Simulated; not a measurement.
Subject: the energy of the reaction as written. Reaction: 1/3 cell B → cell A. The sign is products less reactants.

Cell A: a layer of GeP3 (R-3m), 8 atoms, hexagonal cell of 7.03 Å (42.8 Å²), symmetry P-3m1 within 0.02 Å, 1.2 Å thick under 16 Å of vacuum, in-plane vectors held at the crystal's; planes from bottom to top: GeP3 × 2; all atoms within 0.5 Å of the crystal's sites, so no reconstruction; spin state with PBE: run without spin, k-point mesh 5×5×1.
```yaml
crystal:
  lattice:
    - [7.03397, 0.00000, 0.00000]
    - [-3.51698, 6.09160, 0.00000]
    - [0.00000, 0.00000, 17.22544]
  atoms:
    - { symbol: Ge, position: [0.00000, 0.00000, 0.47787] }
    - { symbol: P, position: [0.97368, 0.48684, 0.46393] }
    - { symbol: P, position: [0.51316, 0.48684, 0.46393] }
    - { symbol: P, position: [0.51316, 0.02632, 0.46393] }
    - { symbol: P, position: [0.82017, 0.17983, 0.53607] }
    - { symbol: P, position: [0.35966, 0.17983, 0.53607] }
    - { symbol: P, position: [0.82017, 0.64034, 0.53607] }
    - { symbol: Ge, position: [0.33333, 0.66667, 0.52213] }
```

Cell B: a slab of GeP3 (R-3m) cut along (0001), 24 atoms, hexagonal cell of 7.03 Å (42.8 Å²), symmetry P-3m1 within 0.02 Å, 7.9 Å thick under 16 Å of vacuum, in-plane vectors held at the crystal's; planes from bottom to top: GeP3 × 6, in three layers, joined by Ge–P contacts that are longer than the Ge–P bonds within a layer but too short for mere van der Waals contact; all atoms within 0.5 Å of the crystal's sites, so no reconstruction; spin state with PBE: run without spin, k-point mesh 5×5×1.
```
CELL_PARAMETERS angstrom
      7.03397     0.00000     0.00000
     -3.51698     6.09160     0.00000
      0.00000     0.00000    23.57485
ATOMIC_POSITIONS crystal
  Ge 0.00000 0.00000 0.33292
  P  0.98616 0.49308 0.34081
  P  0.50692 0.49308 0.34081
  P  0.50692 0.01384 0.34081
  P  0.82548 0.17452 0.38800
  P  0.34904 0.17452 0.38800
  P  0.82548 0.65096 0.38800
  Ge 0.33333 0.66667 0.39142
  Ge 0.66667 0.33333 0.47184
  P  0.64865 0.82432 0.47625
  P  0.17568 0.35135 0.47625
  P  0.17568 0.82432 0.47625
  P  0.49099 0.98198 0.52375
  P  0.49099 0.50901 0.52375
  P  0.01802 0.50901 0.52375
  Ge 0.00000 0.00000 0.52816
  Ge 0.33333 0.66667 0.60858
  P  0.84119 0.15881 0.61200
  P  0.84119 0.68237 0.61200
  P  0.31763 0.15881 0.61200
  P  0.68050 0.84025 0.65919
  P  0.15975 0.31950 0.65919
  P  0.15975 0.84025 0.65919
  Ge 0.66667 0.33333 0.66708
```

All numbers come from an electronic-structure code, plane waves with PAW, the program's default PAW set, cutoff 420 eV. The structures are at rest with PBE+D3(BJ), within the held lattices; other levels are single points on them. Neutral cells; Fermi-Dirac smearing of at most 0.05 eV in the solids, energies taken to zero width. The lattices are those relaxed with PBE+D3(BJ), so at other levels the solids can be strained, which adds to the spread. Larger cells are relaxed from a start prepared with the learned potential CHGNet till forces fall under 0.03 eV/Å, which some starts already meet. A dispersion term (D3(BJ), or D4 for r2SCAN) was computed beside these levels and is taken off wherever the name lacks it. Nuclei at rest; no vibrational terms. Cells are local rest points, mostly with their start's symmetry. No correction for cell size.

**Question.** Predict the value from PBE.

**Answer.** 1.49 eV, for 1/3 cell B → cell A.

**Question.** List the value at the remaining levels and say how far they part.

**Answer.** 
```tsv
Method	value (eV)	less PBE
PBE+D3(BJ)	2.59	1.10
```

The levels shown span 1.10 eV, from PBE (1.49) to PBE+D3(BJ) (2.59).
